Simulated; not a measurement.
A periodic model of amorphous Si56H7 on silicon (111): The frame is taken from a snapshot of dynamics held at 300 K (mean kinetic temperature of the stretch 337 K), run with the CHGNet potential and a short-range wall. The film was packed at a set density and make-up, and crystal atoms are held in the hot stages. The stretch lasted under a few ps.

```
H7Si120
1.0
    7.73556     0.00000     0.00000
    0.00000    13.39837     0.00000
    0.00000     0.00000    24.41593
Si H
120 7
Direct
  0.26737   0.09384   0.00256
  0.00789   0.34737   0.00794
  0.20611   0.58610   0.00995
  0.00292   0.82706   0.00802
  0.76962   0.09781   0.01358
  0.51149   0.34208   0.01484
  0.71963   0.58750   0.01618
  0.48651   0.83896   0.01496
  0.01436   0.00720   0.03543
  0.25165   0.26427   0.04001
  0.97379   0.50254   0.04604
  0.25352   0.74689   0.04615
  0.51231   0.00666   0.04476
  0.76639   0.25990   0.04632
  0.46815   0.50141   0.04346
  0.73705   0.75505   0.04266
  0.00000   0.00000   0.14163
  0.25000   0.25000   0.14163
  0.00000   0.50000   0.14163
  0.25000   0.75000   0.14163
  0.50000   0.00000   0.14163
  0.75000   0.25000   0.14163
  0.50000   0.50000   0.14163
  0.75000   0.75000   0.14163
  0.00000   0.16667   0.17396
  0.25000   0.41667   0.17396
  0.00000   0.66666   0.17396
  0.25000   0.91666   0.17396
  0.50000   0.16667   0.17396
  0.75000   0.41667   0.17396
  0.50000   0.66666   0.17396
  0.75000   0.91666   0.17396
  0.00000   0.16667   0.27098
  0.25000   0.41667   0.27098
  0.00000   0.66666   0.27098
  0.25000   0.91666   0.27098
  0.50000   0.16667   0.27098
  0.75000   0.41667   0.27098
  0.50000   0.66666   0.27098
  0.75000   0.91666   0.27098
  0.25000   0.08333   0.30331
  0.00000   0.33333   0.30331
  0.25000   0.58333   0.30331
  0.00000   0.83333   0.30331
  0.75000   0.08333   0.30331
  0.50000   0.33333   0.30331
  0.75000   0.58333   0.30331
  0.50000   0.83333   0.30331
  0.21201   0.08772   0.40083
  0.96406   0.33487   0.39713
  0.21571   0.57850   0.40612
  0.99677   0.83183   0.39797
  0.71813   0.07382   0.40603
  0.48043   0.33596   0.39660
  0.73071   0.58365   0.40087
  0.47683   0.82618   0.39998
  0.98567   0.99324   0.42970
  0.22823   0.25145   0.42767
  0.96054   0.50237   0.44881
  0.23532   0.74989   0.43719
  0.47364   0.99509   0.43833
  0.72533   0.24934   0.42751
  0.47217   0.51161   0.42681
  0.72723   0.75099   0.41667
  0.88048   0.42581   0.54098
  0.34901   0.70916   0.89988
  0.53656   0.43402   0.65826
  0.70711   0.40712   0.75131
  0.12593   0.30329   0.59739
  0.12878   0.57712   0.91598
  0.98429   0.35345   0.79593
  0.70781   0.27231   0.51981
  0.75923   0.22279   0.82357
  0.02929   0.72518   0.74245
  0.51863   0.14261   0.73770
  0.48086   0.37707   0.92255
  0.53424   0.83657   0.92079
  0.41576   0.97240   0.85795
  0.03020   0.08276   0.71752
  0.10954   0.55385   0.74055
  0.92395   0.61239   0.54684
  0.55644   0.70867   0.61843
  0.23155   0.83958   0.70183
  0.99959   0.24431   0.68554
  0.65594   0.02596   0.80741
  0.36590   0.06927   0.60204
  0.73189   0.71126   0.78002
  0.66998   0.85150   0.57188
  0.42131   0.52704   0.52645
  0.27720   0.66659   0.58188
  0.65061   0.61628   0.92250
  0.21680   0.43546   0.65488
  0.00088   0.51376   0.83500
  0.65619   0.52469   0.58124
  0.67202   0.25468   0.67447
  0.87844   0.15783   0.56610
  0.66208   0.86774   0.74246
  0.75820   0.45479   0.90269
  0.02819   0.76176   0.92367
  0.24084   0.80277   0.52606
  0.93791   0.85851   0.61555
  0.03401   0.69958   0.63836
  0.66411   0.08320   0.63623
  0.88880   0.48621   0.67949
  0.40731   0.56586   0.71959
  0.77751   0.77760   0.87401
  0.40628   0.53016   0.88208
  0.21883   0.89681   0.79103
  0.72359   0.72689   0.51118
  0.48217   0.23249   0.87446
  0.43492   0.94967   0.53448
  0.21431   0.33680   0.73627
  0.46889   0.29516   0.78100
  0.90776   0.89467   0.80207
  0.49080   0.73981   0.70855
  0.60952   0.55270   0.79490
  0.30489   0.11119   0.90299
  0.42740   0.24503   0.60614
  0.83238   0.96406   0.68307
  0.31057   0.01640   0.70699
  0.06276   0.91180   0.57936
  0.34167   0.43595   0.54164
  0.00016   0.09394   0.77665
  0.76896   0.08515   0.94755
  0.21930   0.24814   0.48747
  0.94832   0.07913   0.53001
  0.11941   0.11301   0.88791
```

Computed with PBE, scalar-relativistic without spin-orbit coupling (plane waves to 420 eV, PAW). Sampling: a 2×1×1 Γ-centred mesh; Fermi-Dirac width 0.05 eV; collinear spin, started from a total moment of 1 μB (the moments died out).

Question: What static pressure (without the ions' kinetic part) does the frame have on this sampling and cutoff?

Answer: -2.6 kbar

Question: Give the DFT forces beside those of the CHGNet potential, and the mean absolute difference of the components.

Answer: 
```
atom      Fx     Fy     Fz  Fx CHGNet  Fy CHGNet  Fz CHGNet
-----  -----  -----  -----  ---------  ---------  ---------
Si1     0.37   0.18   0.42       0.17       0.10       0.10
Si2    -0.93  -0.18  -0.58      -0.29      -0.29      -0.03
Si3     1.16  -0.35   0.18       0.62      -0.28       0.23
Si4    -0.24   0.66   1.48      -0.11       0.39       0.79
Si5    -0.82  -1.14  -1.51      -0.33      -0.92      -1.53
Si6    -0.06  -0.46   0.10      -0.24      -0.21       0.05
Si7     0.00   0.15  -0.14      -0.07       0.08      -0.12
Si8     0.91   0.40   0.02       0.53       0.25      -0.02
Si9     0.41  -0.68   0.76       0.15      -0.31       0.46
Si10    0.20  -1.02   0.52       0.16      -0.59       0.25
Si11   -0.36   0.23   0.35      -0.20       0.24       0.08
Si12   -0.97   0.21  -0.33      -0.58       0.22      -0.07
Si13   -0.18   0.64  -0.35      -0.17       0.21      -0.10
Si14    0.16   0.44  -0.54      -0.12       0.23      -0.36
Si15   -0.11   0.87   0.68       0.13       0.47       0.41
Si16    0.59   0.00   0.87       0.32       0.01       0.46
Si17    0.28   0.01  -1.01       0.12       0.06      -0.52
Si18    0.00   0.16  -0.59      -0.02       0.07      -0.24
Si19   -0.17   0.11   0.24      -0.09       0.02       0.14
Si20    0.07  -0.07   0.40      -0.01      -0.04       0.20
Si21   -0.02   0.15  -0.02       0.05       0.10      -0.05
Si22    0.03   0.11   0.30       0.11       0.05       0.16
Si23   -0.31   0.15  -0.19      -0.19       0.05      -0.07
Si24   -0.02   0.15  -0.31      -0.06       0.08      -0.13
Si25   -0.05  -0.01  -0.17       0.00      -0.03      -0.01
Si26    0.01  -0.02   0.02       0.02       0.00       0.03
Si27   -0.11  -0.03  -0.01      -0.01       0.01      -0.01
Si28   -0.07   0.08  -0.07      -0.02       0.02      -0.05
Si29   -0.05  -0.02  -0.07      -0.01      -0.02      -0.04
Si30    0.00  -0.03   0.03      -0.02       0.01       0.03
Si31   -0.01  -0.08   0.04       0.02      -0.01       0.03
Si32   -0.03  -0.09  -0.08      -0.01       0.01      -0.02
Si33    0.04  -0.03   0.19       0.00      -0.01       0.00
Si34   -0.02   0.01  -0.01      -0.01       0.04       0.00
Si35    0.09   0.00  -0.09       0.02      -0.04      -0.01
Si36    0.05  -0.03  -0.10       0.02       0.02      -0.01
Si37    0.03   0.05   0.04       0.01      -0.04       0.03
Si38   -0.01   0.05  -0.20       0.03       0.02      -0.04
Si39    0.06   0.08   0.17      -0.01      -0.01       0.00
Si40    0.06   0.08   0.06      -0.02       0.04      -0.01
Si41   -0.13  -0.09   0.11      -0.13       0.02       0.03
Si42   -0.21   0.21  -0.53      -0.15       0.07      -0.29
Si43   -0.64   0.00   0.65      -0.24      -0.04       0.16
Si44    0.05   0.04  -0.58       0.07       0.00      -0.36
Si45   -0.34  -0.25   0.68      -0.23      -0.13       0.23
Si46   -0.14   0.07  -0.78      -0.10       0.00      -0.45
Si47    0.05  -0.35   0.07       0.00      -0.11       0.01
Si48   -0.32   0.06  -0.07      -0.21       0.00      -0.07
Si49    1.55  -0.83  -0.29       0.91      -0.56      -0.18
Si50    1.27   0.52   0.91       0.64       0.29       0.39
Si51   -0.77   0.93  -0.71      -0.33       0.48      -0.27
Si52   -0.31  -0.23   0.11      -0.28      -0.18       0.04
Si53    1.19   0.49  -0.72       0.66       0.30      -0.38
Si54   -0.20   0.39   0.84       0.00       0.22       0.49
Si55    0.33  -0.30  -0.69       0.19      -0.33      -0.33
Si56   -0.65   1.52  -0.67      -0.33       0.87      -0.37
Si57   -1.09   0.48   0.55      -0.57       0.31       0.28
Si58   -0.62   0.78  -0.59      -0.50       0.38      -0.22
Si59   -0.07  -0.74  -0.57       0.02      -0.37      -0.24
Si60   -0.40  -0.74  -0.71      -0.20      -0.31      -0.48
Si61   -1.16  -0.41  -0.06      -0.58      -0.16       0.08
Si62   -0.53  -0.61  -0.27      -0.22      -0.36      -0.26
Si63    0.40  -1.29   1.22       0.22      -0.64       0.67
Si64    1.31  -0.12   0.96       0.84      -0.01       0.68
Si65    0.73  -0.79  -0.02       0.21      -0.53      -0.10
Si66   -1.15   0.03  -0.77      -0.48      -0.21      -0.23
Si67   -0.37   0.16   0.25       0.15      -0.02       0.12
Si68    0.41  -0.55   0.08       0.28      -0.34       0.03
Si69   -1.05  -0.66  -0.64      -0.85      -0.54      -0.20
Si70   -0.71   0.78   0.53      -0.10       0.58       0.01
Si71   -1.11  -0.29   0.57      -0.68      -0.15       0.47
Si72   -0.66   0.21   1.68      -0.01       0.60       0.57
Si73   -0.12  -0.55  -0.11      -0.19      -0.19      -0.06
Si74   -0.73  -0.41  -0.30      -0.16      -0.17      -0.11
Si75    0.75  -0.79   0.23       0.42      -0.54       0.21
Si76    0.80  -0.17   0.08       0.31       0.21       0.03
Si77   -0.37   1.25  -1.05      -0.33       0.88      -0.64
Si78    0.20  -1.10   0.37      -0.01      -0.86       0.11
Si79    0.09  -0.56  -0.30       0.12      -0.10       0.10
Si80   -0.13  -0.15   0.52      -0.11       0.25       0.45
Si81    0.41   0.38   0.50       0.01      -0.05       0.28
Si82    0.04  -0.49  -0.70      -0.01      -0.25      -0.33
Si83    0.64  -0.08  -0.78       0.29      -0.23      -0.20
Si84   -0.31   0.53  -0.91      -0.09       0.29      -0.44
Si85    0.71   0.35  -0.55       0.20       0.23      -0.47
Si86    0.51  -0.14   1.06       0.35      -0.08       0.92
Si87    0.92  -0.43   0.95       0.45       0.00       0.29
Si88   -0.35  -0.05  -0.16      -0.41      -0.02      -0.17
Si89   -0.09   1.63  -1.16      -0.42       0.70      -0.65
Si90    0.87  -0.46  -0.34       0.52      -0.13      -0.17
Si91    0.68   0.45   0.11       0.09       0.13      -0.05
Si92    0.01   0.48   0.30      -0.15       0.02       0.14
Si93   -0.81  -0.27   0.36      -0.28      -0.10      -0.11
Si94    0.22   1.25   0.98       0.80       0.25       0.72
Si95    0.03  -0.33  -0.04       0.04       0.00      -0.04
Si96   -0.22   0.63   1.16       0.24       0.14       0.91
Si97   -0.29   1.99   0.09       0.18       0.97       0.14
Si98    0.80   0.05  -0.27       0.20      -0.06      -0.24
Si99    1.38  -1.11  -0.97       0.85      -0.63      -0.73
Si100   0.32   0.69   0.08       0.14       0.65       0.17
Si101   0.06   0.32  -0.05       0.00       0.65      -0.30
Si102  -0.60  -0.80   0.26      -0.09      -0.55       0.01
Si103   0.22   0.36  -0.96       0.18       0.22      -0.41
Si104   0.67   0.47  -0.11       0.24       0.07      -0.19
Si105   0.43   0.07   0.18       0.19       0.06       0.20
Si106   0.08  -0.51  -0.43      -0.01      -0.28      -0.30
Si107   0.71   0.52  -1.11       0.45       0.13      -0.62
Si108   0.13   0.16   1.42       0.06       0.43       0.44
Si109   0.18  -0.38  -0.25       0.12      -0.19      -0.28
Si110   0.58   1.26  -1.10       0.73       0.79      -0.96
Si111   0.12  -0.60  -0.31       0.10      -0.53      -0.15
Si112  -0.24   0.30  -0.45      -0.35       0.01      -0.18
Si113   0.27  -0.45   0.88       0.15      -0.06       0.26
Si114  -0.34   0.32   0.44      -0.12       0.04       0.49
Si115  -0.93  -0.47  -0.24      -0.39      -0.38      -0.08
Si116  -0.92  -0.52   0.93      -0.63      -0.26       0.41
Si117  -0.86  -1.13   1.30      -0.59      -1.00       0.94
Si118   0.54   0.17  -1.14      -0.09       0.00      -0.37
Si119   0.17   0.00   0.08      -0.03       0.30      -0.01
Si120  -0.15   0.09  -1.14       0.01       0.35      -0.68
H121    0.27   0.29  -0.31      -0.24      -0.14       0.30
H122   -1.05  -1.59   0.31      -0.45      -0.75       0.11
H123   -0.10   0.28   0.64      -0.03      -0.05       0.00
H124   -0.17   0.37   1.21      -0.02       0.39       1.39
H125    0.11   0.08   0.83       0.17       0.05       0.38
H126    0.59  -0.75  -0.67      -0.08       0.04       0.00
H127   -0.37   0.37  -0.37      -0.20       0.21      -0.24
```
(forces in eV/Å)
Mean absolute difference 0.241 eV/Å against an r.m.s. DFT component of 0.59 eV/Å.
